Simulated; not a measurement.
Defect migration in Zn(GaS2)2 (I-4): S vacancy, charge state +2. The step: one S atom jumps into the vacancy from a nearby S site; the atom moves 3.92 Å along (-0.03, -0.51, -0.27) of the unit cell; the moving atom starts with neighbours Ga at 2.21, Ga at 2.33; Zn at 2.39 Å and ends with Ga at 2.24, Ga at 2.34; Zn at 2.40 Å. A PBE band (plane-wave PAW, the Γ point alone, 56 host sites, 77 SCF runs with any check of the saddle's order, static, no finite-size correction) gives a forward barrier of 1.13 eV. The program found a first-order saddle point. The charge state is imposed; whether it is stable for some Fermi level was not computed. Forms of the defect that were not tried may lie lower.

Single points at the band's start and saddle point can refine it. Rough cost of one point, in units of the band's mean SCF on the same machine:

| Level | Cost of one point |
|---|---|
| PBE, a 2×2×2 k-point mesh shifted by half a step | about 9 |
| r2SCAN at 500 eV, the Γ point alone | about 3 |

Q: Which of these move the barrier by more than 0.1 eV, and how far does each move it?

A: PBE, a 2×2×2 k-point mesh shifted by half a step: +0.16 eV; r2SCAN at 500 eV, the Γ point alone: +0.15 eV. Each functional is compared with PBE at the same k-points.

The program is an electronic-structure code.
